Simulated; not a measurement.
The reference is PbSe in the rock salt structure (space group Fm-3m, No. 225).

```
PbSe
1.0
    0.00000     3.10889     3.10889
    3.10889     0.00000     3.10889
    3.10889     3.10889     0.00000
Pb Se
1 1
Direct
  0.00000   0.00000   0.00000
  0.50000   0.50000   0.50000
```

Cartesian axes are those of the cell as printed.

Computed with PBE (PAW, scalar-relativistic without spin-orbit coupling).

Base values:

- Band gap: 0.43 eV

The change: tensor shear ε_xy = +0.29 % (engineering shear γ = 0.0058), atoms relaxed at fixed cell.

Task: How does this affect the stress and band gap?

Result: The stress (xx, yy, zz, yz, xz, xy; compression positive) is (-0.01, -0.01, -0.01, 0.00, 0.00, -0.10) GPa; the band gap decreases by 0.02 eV, from 0.43 eV to 0.41 eV.

Spin-orbit coupling, missing from the scalar runs, can matter with Pb. The cells carry an imposed strain or load. Stability against distortions was not tested.
